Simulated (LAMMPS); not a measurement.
One deposition recipe with several potentials, though not on the same termination: 160 C and 160 Si atoms arriving one at a time, 3 ps apart with 0.2 eV each, on about 935 Å² of the (001) face of SiC (zinc blende) held at 700 K.

Interatomic potentials used:
- SiC.gw: classical MD, pair style gw, file SiC.gw (LAMMPS)
- SiCGe.tersoff-Si(D)-C: classical MD, pair style tersoff, file SiCGe.tersoff (SiCGe.tersoff-Si(D)-C) (LAMMPS); Tersoff, Phys Rev B, 39, 5566 (1989)
- SiC_1994.tersoff: classical MD, pair style tersoff, file SiC_1994.tersoff (LAMMPS); Tersoff, Phys Rev B, 49, 16349 (1994)
- SiC_Erhart-Albe.tersoff: classical MD, pair style tersoff, file SiC_Erhart-Albe.tersoff (LAMMPS); Erhart and Albe, Phys Rev B, 71, 035211 (2005)

```
potential                height        film  roughness  mean coordination inside the film
-----------------------  ------  ----------  ---------  ---------------------------------
SiC.gw                    4.8 Å  disordered      2.3 Å                               3.74
SiCGe.tersoff-Si(D)-C     5.8 Å  disordered      2.7 Å                               2.62
SiC_1994.tersoff          4.6 Å  disordered      1.7 Å                               3.55
SiC_Erhart-Albe.tersoff   5.8 Å  disordered      1.7 Å                               2.97
```

Caution: growth rates of MD are many orders above those of real deposition.

Caution: the face is polar. The substrate ends in Si for SiCGe.tersoff-Si(D)-C and in C for the other three, so that row's differences from the others aren't due to the potential alone.

Caution: the coordination counts neighbours within 2.3 Å. That takes in Si–C and C–C bonds but misses Si–Si bonds of ordinary length, so a low value needn't mean dangling bonds.
